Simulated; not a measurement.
A structure of 4H silicon carbide (0 0 1) on 3C silicon carbide (1 1 1) (film strained to the substrate, started from cuts of the bulks and a machine-learned relaxation; slabs C6Si6 and Si8C8, which can lie off the formulas) off equilibrium:

```
CELL_PARAMETERS angstrom
      3.09713     0.00000    -0.00154
      1.54856     2.68219    -0.01034
      1.65537     0.98851    35.30963
ATOMIC_POSITIONS crystal
  C  0.95028 0.93507 0.03688
  C  0.24685 0.25569 0.10822
  C  0.54333 0.57783 0.17967
  C  0.85739 0.88151 0.25144
  C  0.18941 0.16579 0.32345
  C  0.50299 0.48080 0.39997
  Si 0.65301 0.56045 0.01254
  Si 0.92227 0.92675 0.08931
  Si 0.21704 0.25007 0.16143
  Si 0.52926 0.55548 0.23305
  Si 0.86036 0.84098 0.30450
  Si 0.19196 0.12556 0.37504
  Si 0.27550 0.85239 0.50087
  Si 0.27707 0.75146 0.64379
  Si 0.61151 0.12650 0.57223
  Si 0.88271 0.69419 0.43114
  C  0.28167 0.80225 0.55382
  C  0.25756 0.73540 0.69733
  C  0.61474 0.09210 0.62577
  C  0.94865 0.52547 0.48188
  Si 0.21118 0.71809 0.78722
  Si 0.12712 0.71030 0.93178
  Si 0.50352 0.04587 0.85921
  Si 0.91714 0.39668 0.71548
  C  0.17846 0.71675 0.84063
  C  0.10190 0.69575 0.98376
  C  0.46907 0.04799 0.91238
  C  0.88590 0.38946 0.76906
```

Calculation: PBE (plane waves to 420 eV, PAW). Spin–orbit coupling is left out; the runs are not spin-polarised. Its k-point mesh 9×9×1, Fermi–Dirac width 0.05 eV.

### Question
What forces act on the atoms (eV/Å, in the order given), and what is the pressure?

### Answer
```
atom      Fx      Fy      Fz
----  ------  ------  ------
C1    -0.014   1.386  -0.947
C2     0.010   0.027  -0.613
C3     0.046  -0.080  -0.017
C4     0.043  -0.114  -0.152
C5    -0.035   0.116  -1.027
C6    -0.018   0.133  -0.634
Si7    0.026  -0.081   0.301
Si8   -0.011  -0.338   0.422
Si9    0.028  -0.091   0.073
Si10   0.028  -0.037   0.059
Si11  -0.002   0.042   0.379
Si12  -0.054   0.187  -0.741
Si13   0.048  -0.089  -0.394
Si14  -0.091   0.099   0.081
Si15   0.024   0.022  -0.093
Si16   0.048  -0.385   1.125
C17    0.019   0.022   0.275
C18   -0.029   0.022  -0.094
C19   -0.040   0.063   0.012
C20    0.006   0.008   1.134
Si21   0.000   0.074  -0.047
Si22   0.002   0.809  -1.017
Si23  -0.019   0.112  -0.327
Si24  -0.046   0.061   0.026
C25    0.023  -0.044   0.196
C26   -0.002  -1.806   0.990
C27    0.005  -0.118   0.951
C28    0.005   0.000   0.080
```

Pressure: 1.09 GPa.
